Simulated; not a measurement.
## ZnS, response to strain

Consider ZnS in the zinc blende structure (space group F-43m, No. 216).

```yaml
crystal:
  lattice:
    - [0.00000, 2.72172, 2.72172]
    - [2.72172, 0.00000, 2.72172]
    - [2.72172, 2.72172, 0.00000]
  atoms:
    - { symbol: S, position: [0.75000, 0.75000, 0.75000] }
    - { symbol: Zn, position: [0.00000, 0.00000, 0.00000] }
```

Cartesian axes are those of the cell as printed.

Strains are applied to the cell and any free atomic positions relax; under biaxial strain the out-of-plane vector relaxes too.

The values are results of plane-wave PAW DFT at the PBE level (unnamed code 420 eV), no spin-orbit coupling, not measurements.

Notes on the quantities. energy relative to the base: free energy F; pressure: mean of the normal stresses, compression positive.

| change | energy relative to the base | volume per atom | pressure | band gap |
|---|---|---|---|---|
| base | 0 meV/atom | 20.16 Å³ | 0.01 GPa | 2.02 eV |
| biaxial strain −2.50 %, plane normal [001], relaxed out of plane | +7.3 meV/atom | 19.71 Å³ | 1.59 GPa | 2.03 eV |
| biaxial strain +3.39 %, plane normal [001], relaxed out of plane | +12 meV/atom | 20.69 Å³ | -1.81 GPa | 1.74 eV |
| uniaxial strain ε_yy = −1.70 % | +1.8 meV/atom | 19.82 Å³ | 1.24 GPa | 2.05 eV |
| uniaxial strain ε_zz = +0.57 % | +0.2 meV/atom | 20.28 Å³ | … | … |

Task: Complete the table.

Result: 
- uniaxial strain ε_zz = +0.57 %, pressure: -0.39 GPa
- uniaxial strain ε_zz = +0.57 %, band gap: 1.98 eV

Whether these cells are dynamically stable was not tested.
